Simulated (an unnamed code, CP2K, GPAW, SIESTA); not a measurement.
One structure in several programs: CsGeI3 (Cm, 5 atoms in the cell)

Self-consistent single point.

```xyz
5
Lattice="4.3346 -4.5133 0.0000 4.3346 4.5133 0.0000 -0.2147 0.0000 5.9848" Properties=species:S:1:pos:R:3 pbc="T T T"
Cs     0.6445     0.0000     2.4911
Ge     5.2637     0.0000     5.2877
I      4.8556     0.0000     2.4417
I      2.8063     2.4810     5.3990
I      2.8063    -2.4810     5.3990
```

Shared settings, as the unnamed code writes them: kpoints.mp_grid.grid = 3 3 3; scf.occupations.method = fermi_dirac; scf.occupations.width = 0.05 eV. Potentials and cutoffs stand in the table.

| code | model | pressure (GPa) | largest force (eV/Å) | gap on the mesh (eV) | cutoff |
|---|---|---|---|---|---|
| unnamed code | LDA (PW92), PAW files made with PBE | -2.37 | 0.145 | 2.658 | default |
| SIESTA | LDA PW92, numerical atomic orbitals DZP, PseudoDojo LDA standard norm-conserving potentials (rewritten from UPF to PSML) | -1.99 | 0.312 | 2.614 | grid 400 Ry |
| CP2K | LDA (Pade form), GPW, DZVP-MOLOPT-PBE-GTH basis, GTH-PBE potentials (POTENTIAL_UZH) | -1.52 | 0.203 | 2.649 | grid 500 Ry |
| GPAW | LDA (Perdew-Wang 92), GPAW PAW datasets LDA (gpaw-data 1.0.1) | -2.32 | 0.140 | 2.649 | 600 eV |

Size of the force on each atom (eV/Å): Sizes of forces hide their directions.

```json
[
 {"code": "unnamed code", "Cs1": "0.016", "Ge2": "0.043", "I3": "0.145", "I4": "0.075", "I5": "0.075"},
 {"code": "SIESTA", "Cs1": "0.024", "Ge2": "0.312", "I3": "0.147", "I4": "0.245", "I5": "0.245"},
 {"code": "CP2K", "Cs1": "0.006", "Ge2": "0.203", "I3": "0.100", "I4": "0.193", "I5": "0.193"},
 {"code": "GPAW", "Cs1": "0.015", "Ge2": "0.031", "I3": "0.140", "I4": "0.061", "I5": "0.061"}
]
```

Gaps are read on the mesh and are far larger than the true gap at this level: a 3 × 3 × 3 mesh through Γ misses the zone corner (1/2, 1/2, 1/2), where a perovskite like this has its band edges. They serve only to compare the programs at the same k-points.

On the unnamed code's run: spin-orbit coupling is off.

The spread over the programs that give each value: pressure within 0.85 GPa; largest force within 0.172 eV/Å; gap on the mesh within 0.044 eV.

SIESTA and CP2K use small atom-centred bases, whose incompleteness enters pressures, forces and empty levels differently from a plane-wave cutoff. The unnamed code's pressure is given at a fixed set of plane waves, as the other plane-wave codes print theirs. In the force vectors, SIESTA (by 0.330) and CP2K (by 0.235) lie more than 0.08 eV/Å from the median of the plane-wave programs.

The starting cell comes from a database of computed structures (which also holds hypothetical and non-ambient phases and stackings), without a prior relaxation at this level. It is a distorted perovskite in Cm, not the rhombohedral (R3m) phase that CsGeI3 has at room temperature.

Keys are those of the unnamed code.
